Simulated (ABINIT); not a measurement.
## Refining one setting for LiMg (P-6m2, 2 atoms in the cell)

```cif
data_LiMg
_chemical_formula_sum 'Li1 Mg1'
_space_group_name_H-M_alt 'P 1'
_space_group_IT_number 1
_cell_length_a 3.10850
_cell_length_b 3.10850
_cell_length_c 5.02547
_cell_angle_alpha 90.000
_cell_angle_beta 90.000
_cell_angle_gamma 120.000
loop_
_space_group_symop_operation_xyz
  'x, y, z'
loop_
_atom_site_label
_atom_site_type_symbol
_atom_site_fract_x
_atom_site_fract_y
_atom_site_fract_z
_atom_site_occupancy
Li1 Li 0.00000 0.00000 0.00000 1
Mg1 Mg 0.66667 0.33333 0.50000 1
```

Level of theory: PBEsol, norm-conserving pseudopotentials (PseudoDojo nc-sr-04 PBEsol standard) (plane waves; ABINIT 10.0.3).

The starting cell comes from a database of computed structures (which also holds hypothetical and non-ambient phases and stackings), without a prior relaxation at this level.

Held fixed: pseudos = [Li.upf, Mg.upf]; ecut = 1143 eV; occopt = 7; tsmear = 0.00999582 Ha; ngkpt = 12 12 7; nshiftk = 1; shiftk = 0 0 0; potentials = PseudoDojo nc-sr-04 PBEsol standard; nband = 12; kptopt = 1; nstep = 100.

ΔF is the free energy per atom less that of the last row (3.7e-14 Ha).

```csv
toldfe,ΔF (meV/atom),pressure (GPa),iterations
0.0037 Ha,0.01,-0.58,4
0.00037 Ha,0.01,-0.58,4
3.7e-05 Ha,0.00,0.06,5
3.7e-06 Ha,0.00,0.02,6
3.7e-07 Ha,0.00,0.02,7
3.7e-08 Ha,0.00,0.02,7
1e-09 Ha,0.00,0.02,8
3.7e-10 Ha,0.00,0.02,8
3.7e-12 Ha,0.00,0.02,9
3.7e-14 Ha,0.00,0.02,24
```

Energy within 2 meV/atom of the last row: from toldfe = 0.0037 Ha on, the coarsest one.

Pressure within 0.1 GPa of the last row: from toldfe = 3.7e-05 Ha on; the one before it is off by 0.60 GPa. The value it settles on is 0.02 GPa at this level of theory and with the other settings as held.
